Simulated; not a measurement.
```
CELL_PARAMETERS angstrom
      3.15497     0.00000     0.00000
     -1.57748     2.73228     0.00000
      0.00000     0.00000     5.10395
ATOMIC_POSITIONS crystal
  In 0.33333 0.66667 0.25000
  In 0.66667 0.33333 0.75000
```

Method: PBEsol, DFPT electron-phonon coupling, linearised Boltzmann equation (plane waves, PAW, scalar-relativistic). Condition of this run: hydrostatic pressure 10 GPa (the target of the relaxation). Geometry: relaxed with this functional, without spin-orbit coupling, then loaded as said.

### Question
Estimate the phonon-limited resistivity at 300 K, by direction if it differs.

### Answer
5.1 (x), 5.1 (y), 4.4 (z) μΩ·cm.

### Question
How long is the mean free path there?

### Answer
12.5 (x), 12.5 (y), 13.1 (z) nm, weighted by the current that each state carries. Wires not much wider than this gain resistivity from their walls.

A metal at this level (no band gap). Only scattering by harmonic phonons is included (no impurities, grain boundaries, electron-electron scattering or thermal expansion). Spin-orbit coupling is left out. The squared frequency of the phonon mode least converged on the k mesh is uncertain by about 10 %. The run warned that the eigensolver left some states short of its tolerance. Halving the electron mesh (32x32x16) moves the resistivity by up to 8 % at 300 K, the mean free path by up to 2 %. Smearing 0.20 eV; phonons on a 5x5x3 q mesh, which this run doesn't test.

In under load (space group P6_3/mmc) is not the form stable at room temperature and pressure; it is a metastable, high-pressure, high- or low-temperature or hypothetical form.
